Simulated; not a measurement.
Start of a relaxation of tetragonal MoSi2 (1 1 0) on diamond (1 1 1) (film strained to the substrate, started from cuts of the bulks and a machine-learned relaxation), prepared with a machine-learned potential:

```
CELL_PARAMETERS angstrom
      4.37424     0.00000     0.00749
     -2.18712     3.78820     0.00286
      1.50209     0.46498    24.98332
ATOMIC_POSITIONS crystal
  C  0.57859 0.51642 0.04541
  C  0.37557 0.11342 0.04541
  C  0.78069 0.31477 0.04568
  C  0.55374 0.62725 0.10280
  C  0.22689 0.97561 0.10312
  C  0.88000 0.30203 0.10330
  C  0.88224 0.63666 0.12414
  C  0.54463 0.96110 0.12409
  C  0.20720 0.29912 0.12412
  C  0.85468 0.62736 0.18590
  C  0.51848 0.95451 0.18594
  C  0.18258 0.29119 0.18589
  C  0.17631 0.62151 0.20686
  C  0.84319 0.95499 0.20686
  C  0.51004 0.28836 0.20627
  C  0.15067 0.61335 0.26865
  C  0.81742 0.94678 0.26866
  C  0.48418 0.28011 0.26825
  C  0.47554 0.61038 0.28910
  C  0.14255 0.94428 0.28912
  C  0.80843 0.27737 0.28911
  C  0.44990 0.60190 0.35095
  C  0.11720 0.93619 0.35097
  C  0.78254 0.26920 0.35096
  C  0.77561 0.60090 0.37161
  C  0.44157 0.93189 0.37162
  C  0.10681 0.26616 0.37143
  C  0.75043 0.59314 0.43352
  C  0.41627 0.92300 0.43354
  C  0.08093 0.25773 0.43322
  C  0.07330 0.58712 0.45476
  C  0.74250 0.92358 0.45543
  C  0.40618 0.25478 0.45233
  C  0.04824 0.57857 0.51726
  C  0.71881 0.91664 0.51866
  C  0.38218 0.24664 0.51234
  C  0.37958 0.57158 0.53670
  C  0.05632 0.91569 0.53817
  C  0.69210 0.24651 0.53667
  C  0.40493 0.51577 0.59645
  C  0.15737 0.93808 0.59696
  C  0.52681 0.24890 0.59519
  Mo 0.26318 0.15823 0.67884
  Mo 0.69795 0.63607 0.77567
  Mo 0.16079 0.11935 0.86916
  Mo 0.61976 0.61979 0.95769
  Si 0.99871 0.50456 0.63463
  Si 0.60147 0.83068 0.68666
  Si 0.35999 0.97507 0.77117
  Si 0.03110 0.30662 0.76771
  Si 0.82649 0.45140 0.86926
  Si 0.49334 0.78698 0.86636
  Si 0.26785 0.93411 0.97107
  Si 0.96014 0.27772 0.97430
```

These are PBE (plane waves to 420 eV, PAW) values and carry that method's errors. Scalar-relativistic, without spin–orbit coupling; the runs are not spin-polarised. Its k-point mesh 7×7×1, Fermi–Dirac width 0.05 eV.

Held fixed: cell quantities a, b, gamma; free forces relaxed under 0.04 eV/Å.

Question: What does it relax into, and how much energy is released?

Answer: The energy falls by 2.054 eV, and the end has space group P1.

```
CELL_PARAMETERS angstrom
      4.37424    -0.00006    -0.00665
     -2.18711     3.78805    -0.03440
      1.42138     0.17268    24.93198
ATOMIC_POSITIONS crystal
  C  0.57612 0.49727 0.04359
  C  0.36287 0.09428 0.04090
  C  0.77083 0.28905 0.04305
  C  0.54471 0.61852 0.10146
  C  0.21404 0.97010 0.10116
  C  0.87059 0.29570 0.10202
  C  0.87383 0.63192 0.12296
  C  0.53607 0.95837 0.12183
  C  0.19972 0.29503 0.12268
  C  0.85384 0.63367 0.18483
  C  0.51646 0.96129 0.18447
  C  0.18156 0.29727 0.18471
  C  0.17769 0.63115 0.20557
  C  0.84412 0.96457 0.20548
  C  0.51109 0.29768 0.20484
  C  0.15888 0.63255 0.26748
  C  0.82500 0.96582 0.26744
  C  0.49209 0.29894 0.26714
  C  0.48572 0.63251 0.28802
  C  0.15267 0.96653 0.28801
  C  0.81867 0.29956 0.28802
  C  0.46677 0.63377 0.35003
  C  0.13370 0.96783 0.35006
  C  0.79973 0.30086 0.35006
  C  0.79492 0.63593 0.37074
  C  0.46056 0.96649 0.37072
  C  0.12579 0.30136 0.37070
  C  0.77620 0.63747 0.43281
  C  0.44162 0.96761 0.43279
  C  0.10662 0.30266 0.43274
  C  0.10107 0.63665 0.45422
  C  0.76953 0.97065 0.45436
  C  0.43501 0.30194 0.45170
  C  0.08141 0.63770 0.51787
  C  0.74909 0.97167 0.51833
  C  0.41632 0.30295 0.51122
  C  0.41028 0.62730 0.53562
  C  0.08851 0.98148 0.53769
  C  0.72907 0.30491 0.53633
  C  0.39405 0.52521 0.59345
  C  0.19609 0.10159 0.59732
  C  0.60192 0.32376 0.59626
  Mo 0.17980 0.03188 0.68723
  Mo 0.64785 0.53232 0.78074
  Mo 0.11683 0.02818 0.87150
  Mo 0.57937 0.52770 0.95829
  Si 0.00428 0.44806 0.64247
  Si 0.53068 0.71336 0.69181
  Si 0.31253 0.86524 0.77781
  Si 0.98366 0.20105 0.77734
  Si 0.78683 0.35968 0.87141
  Si 0.44771 0.69722 0.87028
  Si 0.24313 0.85151 0.96846
  Si 0.90644 0.19340 0.97190
```
